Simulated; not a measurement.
An unnamed-code run: Ag with a change (x(Cu) = 0.333, 3 atoms, I4/mmm); PBE (unnamed code; PAW; 420 eV plane waves; no spin-orbit coupling).

Input:

Unnamed-code input:
```yaml
crystal:
  lattice:
    - [-1.4340479315, 1.4340479315, 5.8015647235]
    - [1.4340479315, -1.4340479315, 5.8015647235]
    - [1.4340479315, 1.4340479315, -5.8015647235]
  atoms:
    - { symbol: Ag, position: [0.8427006143, 0.8427006143, 0] }
    - { symbol: Ag, position: [0.1572993857, 0.1572993857, 0] }
    - { symbol: Cu, position: [0.5, 0.5, 0] }
basis: { ecutwfc: 420, ecutrho_ratio: 4, xc_grid: 2, fft_grid_basis: typed }
kpoints: { mp_grid: { grid: [23, 23, 23] } }
hamiltonian:
  xc: pbe
  dispersion: none
  pseudopotentials: { kind: paw }
scf: { occupations: { method: fermi_dirac, width: 0.05 }, convergence: { dr2_threshold: 0.0000000003 } }
output: { forces: true, stress: true }
checkpoint: { write: state.ck, write_every: 1000 }
```

Output:

```
WARN dft: RAYON_NUM_THREADS=1 ignored (pool sized by the plan → 1); use --threads N
Pseudopotentials: kind: paw
Pseudopotential: Ag, paw, valence charge 19
Pseudopotential: Cu, paw, valence charge 19
Functional definition: PBE
Crystal: 3 atoms, lattice volume = 47.724 Å³
Basis set: ecut = 420 eV, 935 PW (Γ), exchange–correlation on 90×90×90 points (8 copies of the dense FFT grid, shifted against one another)
Bands: 33, of which v1, the nominal top of the filled ones, is band 29 counted from 1 (28 counted from 0)
Symmetry: 16 space group operations
Space group: I4/mmm (ITA 139), of the structure as read, at distance tolerance 3.6e-5 Å
k-points: 936 of 12167
Initial density: superposition of atomic densities (neutral atoms: chi_scale 0, normalization atom), corrected by the library's trained network
Initial wavefunctions: pseudopotential atomic-orbital guess
Eigensolver: davidson
Functional: x = pbe(κ = 0.804, μ = 0.2195149727645171), c = pbe(β = 0.06672455060314922)
SCF iter   1: F=—  HF=-21806.073197 eV  |F-HF|=—  |Δ(HF+E_count)|=         —  Δρ=1.42e-3  dr2=1.78e-3  ethr=1.77e-3  ⟨swp⟩=5.8  Hψ=103861  notcnv=0
all-band conjugate gradients solve this SCF's bands
preconditioner: auto → Kerker (q_TF=auto, 2.810 Å⁻¹)
SCF iter   2: F=—  HF=-21806.073418 eV  |F-HF|=—  |Δ(HF+E_count)|=   2.21e-4  Δρ=7.56e-4  dr2=8.65e-4  ethr=3.12e-6  ⟨swp⟩=2.0  Hψ=59738  notcnv=0
SCF iter   3: F=—  HF=-21806.073362 eV  |F-HF|=—  |Δ(HF+E_count)|=   5.59e-5  Δρ=3.61e-4  dr2=1.18e-4  ethr=1.52e-6  ⟨swp⟩=2.1  Hψ=41676  notcnv=0
SCF iter   4: F=—  HF=-21806.073338 eV  |F-HF|=—  |Δ(HF+E_count)|=   2.41e-5  Δρ=2.57e-4  dr2=4.55e-5  ethr=2.07e-7  ⟨swp⟩=2.1  Hψ=45895  notcnv=0
SCF iter   5: F=—  HF=-21806.073326 eV  |F-HF|=—  |Δ(HF+E_count)|=   1.17e-5  Δρ=5.63e-5  dr2=2.87e-6  ethr=7.98e-8  ⟨swp⟩=2.0  Hψ=35339  notcnv=0
SCF iter   6: F=—  HF=-21806.073343 eV  |F-HF|=—  |Δ(HF+E_count)|=   1.74e-5  Δρ=2.53e-5  dr2=3.42e-7  ethr=5.03e-9  ⟨swp⟩=2.4  Hψ=45605  notcnv=0
SCF iter   7: F=—  HF=-21806.073343 eV  |F-HF|=—  |Δ(HF+E_count)|=   1.62e-8  Δρ=6.95e-6  dr2=1.62e-8  ethr=5.99e-10  ⟨swp⟩=2.4  Hψ=45946  notcnv=0
SCF iter   8: F=—  HF=-21806.073343 eV  |F-HF|=—  |Δ(HF+E_count)|=  6.98e-10  Δρ=1.12e-6  dr2=5.10e-10  ethr=2.84e-11  ⟨swp⟩=2.6  Hψ=49534  notcnv=0
SCF iter   9: F=-21806.073343 eV  HF=-21806.073343 eV  |F-HF|=5.46e-11  |Δ(HF+E_count)|=  1.06e-10  Δρ=5.26e-7  dr2=1.52e-10  ethr=1.00e-12  ⟨swp⟩=4.0  Hψ=108027  notcnv=0
SCF 1 converged in 9 iterations: F = -21806.073343 eV  dr2 = 1.52e-10
SCF converged after 9 iterations
Free energy (F): -21806.073343 eV
Harris-Foulkes:  -21806.073343 eV  (|F-HF|=5.46e-11)
Internal energy: -21806.066069 eV  (E = F + TS)
E sigma→0 (E₀):  -21806.069706 eV
Entropy (-TS):   -0.007274 eV (-2.425 meV/atom)
Fermi energy:    16.410969 eV
--- Per-component energies (eV) ---
  E_band       = -864.428501
  E_kinetic    = 1353.542751
  E_local      = -8826.862785  (includes V_loc(G=0)·N_el)
  E_nonlocal   = 554.055488
  E_hartree    = 3960.551058
  E_xc         = -458.426056
  E_vxc        = -584.211646  (∫ρ·V_xc dr)
  E_paw        = -9470.661375  (= ΣΔE_a)
  E_vpaw       = -1282.055565  (= ΣTr[D̂ρ^β])
  E_aug_tail   = 0.000873  (compensation charges beyond the density's cutoff)
  E_ewald      = -8918.266023
  E_smearing   = -0.007274  (= −TS)
  E_closure    = -0.000000  (closes the sum)
  Σ components = -21806.073343   (vs F -21806.073343, Δ=0.00e0)
  [band-id]    e_kinetic+e_local+e_nonlocal+2·e_hartree+e_vxc+e_vpaw+e_augmentation_tail = -864.428769   (vs E_band -864.428501, Δ=-2.68e-4)
--- Forces (eV/Å), atoms counted from 1 ---
  atom   1  Ag     0.00000000    -0.00000000     0.00382499
  atom   2  Ag     0.00000000    -0.00000000    -0.00382499
  atom   3  Cu     0.00000000     0.00000000     0.00000000
  max |Σ_I F_I| component: 2.60e-18 eV/Å
--- Stress (GPa, compression-positive) ---
        0.168284      -0.000000      -0.000000
       -0.000000       0.168284       0.000000
       -0.000000      -0.000000      -0.238797
  P = ⅓ Tr σ = 0.0326 GPa (0.326 kbar)
  The stress holds the Pulay correction. Without it, at fixed plane waves, as pw.x and ABINIT print it: P = -0.0434 GPa
  The stress includes an estimate of the error left by incomplete SCF convergence (largest component -0.0003 GPa).
--- Band table ---
  band table: none
```

These are small ordered cells, not random alloys; other orderings at the same x differ. No phonon test of stability was made. The final runs are not spin-polarised. The cell was made from Ag by this change: x(Cu) = 0.333, 3 atoms, I4/mmm.
